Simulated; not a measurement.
Start from AlAs in the zinc blende structure (space group F-43m, No. 216; a = 5.674 Å).

The other end (x = 1) is AlGa in the zinc blende structure (space group F-43m, No. 216; a hypothetical phase, not in the database extracts checked): 24.83 Å³/atom, gap zero; this end may not be an ambient phase.

The values are results of PBEsol, no SOC, earlier PAW set, not measurements.

Base values:

```
Property            Value
---------------  --------
Volume per atom  22.84 Å³
```

Modification: a fraction x = 0.667 of the As sites is given to Ga, ordered in a cell of 6 atoms (starting symmetry P3m1) and fully relaxed.

Tabulated Pauling electronegativity and covalent radius: As 2.18, 1.19 Å; Ga 1.81, 1.22 Å.

Starting cell:

```xyz
6
Lattice="-2.8912 0.0000 -2.8912 2.8912 -2.8912 0.0000 -5.7824 -5.7824 5.7824" Properties=species:S:1:pos:R:3 pbc="T T T"
Ga    -4.3368    -4.3368     4.3368
Ga    -1.4456    -4.3368     1.4456
As    -1.4456    -1.4456    -1.4456
Al     0.0000     0.0000     0.0000
Al    -2.8912    -5.7824     2.8912
Al    -2.8912    -2.8912     0.0000
```

Q: What happens to the mean first-shell distances, volume per atom and mixing energy?

A: The mean first-shell distances comes out as As–Al 2.394 Å (end compound 2.457 Å), Ga–Al 2.594 Å (end compound 2.527 Å); the volume per atom drops by 0.24 Å³ (22.84 Å³ → 22.60 Å³); the mixing energy amounts to -0.07 eV/atom (to 0.01 eV only: unlike meshes or grids) (against an end that may be hypothetical).

These are small ordered cells, not random alloys; other orderings at the same x differ. Stability against distortions was not tested. All final runs are without spin polarisation. Under x(Ga) = 0.667, 6 atoms, P3m1 the cell changed shape so far that it is another structure.
